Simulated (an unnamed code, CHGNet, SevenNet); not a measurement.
**CsCl (Fm-3m, No. 225; start mp-573697; another space group than a measured phase of this formula): lattice constant a by level of theory**

No measured value is used here.

| level (code) | value (Å) |
|---|---|
| CHGNet 0.3.0 (CHGNet) | [?] |
| SevenNet-0 (SevenNet) | 6.995 |
| PBEsol (unnamed code) | 6.898 |
| r²SCAN (unnamed code) | 7.010 |
| HSE06 (unnamed code) | 7.040 |

Question: Complete the blanks.

Answer: 
- CHGNet 0.3.0 (CHGNet), value (Å): 7.118

CHGNet 0.3.0, SevenNet-0, PBEsol, r²SCAN, HSE06: the relaxation could not lower the start's symmetry, so the cell can be a saddle point above a distorted one. K meshes differ between the levels. The unnamed code's density-functional and Hartree–Fock values are scalar-relativistic unless marked +SOC, with PAW data made under PBE.

Machine-learned potentials (CHGNet 0.3.0, SevenNet-0) are trained on DFT data, which may include these solids.

A start named mp-… is a Materials Project structure, which can be a computed phase never made.

The unnamed code is a quantum-chemistry and plane-wave program.
